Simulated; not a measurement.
Base system: ScCuO2 (space group P6_3/mmc, No. 194; a = 3.203 Å, c = 11.284 Å). Axes: x lies along a and z along c of the hexagonal cell.

Computed with DFT with PBEsol, PAW potentials and a 420 eV plane-wave cutoff, scalar-relativistic without spin-orbit coupling.

Base values:

```
Quantity   Result
--------  -------
Band gap  2.33 eV
```

Perturbation: tensor shear ε_xz = +1.60 % (engineering shear γ = 0.0320), atoms relaxed at fixed cell.

Task: What happens to the energy relative to the base?

Result: The energy increases by 0.8 meV/atom.

Task: What happens to the stress?

Result: The stress (xx, yy, zz, yz, xz, xy; compression positive) amounts to (-0.04, -0.03, -0.13, 0.00, -0.63, 0.00) GPa.

Task: Estimate the effect on the largest internal atomic displacement.

Result: The largest internal atomic displacement is 0.031 Å.

Task: Predict the new band gap.

Result: The band gap is still 2.33 eV.

The cells carry an imposed strain or load. Whether these cells are dynamically stable was not tested. No Hubbard U is applied. All final runs are without spin polarisation.
